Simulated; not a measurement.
The parent structure is ZrS2 in the CdI2 type structure (space group P-3m1, No. 164; a = 3.6351 Å, c = 5.7198 Å; layered, stacked along the Cartesian z axis).

(Cell as relaxed with PBE-D3(BJ).)

Levels (PAW, earlier PAW set): PBE-D3(BJ) (420 eV, no spin-orbit coupling); r2SCAN+rVV10 (500 eV, without spin-orbit coupling).

Each level relaxes its own structure.

```tsv
quantity	PBE-D3(BJ)	r2SCAN+rVV10
volume per atom	21.82 Å³	___
lattice parameter a	3.635 Å	___
lattice parameter c	5.720 Å	___
band gap	0.66 eV	___
gap character	indirect, Γ → L	___
```

**Question.** Predict the r2SCAN+rVV10 column.

**Answer.** 
- volume per atom, r2SCAN+rVV10: 22.85 Å³
- lattice parameter a, r2SCAN+rVV10: 3.675 Å
- lattice parameter c, r2SCAN+rVV10: 5.861 Å
- band gap, r2SCAN+rVV10: 1.16 eV
- gap character, r2SCAN+rVV10: indirect, K–Γ (87 % along) → L

PBE-D3(BJ)'s volume per atom lies 1.03 Å³ below r2SCAN+rVV10's (4.5 %); PBE-D3(BJ)'s lattice parameter a lies 0.040 Å below r2SCAN+rVV10's (1.1 %); PBE-D3(BJ)'s lattice parameter c lies 0.141 Å below r2SCAN+rVV10's (2.4 %); PBE-D3(BJ)'s band gap lies 0.506 eV below r2SCAN+rVV10's; they disagree on the gap character. Neither level is exact; r2SCAN+rVV10 is the comparison here, not a measurement.

Stability against distortions was not tested.
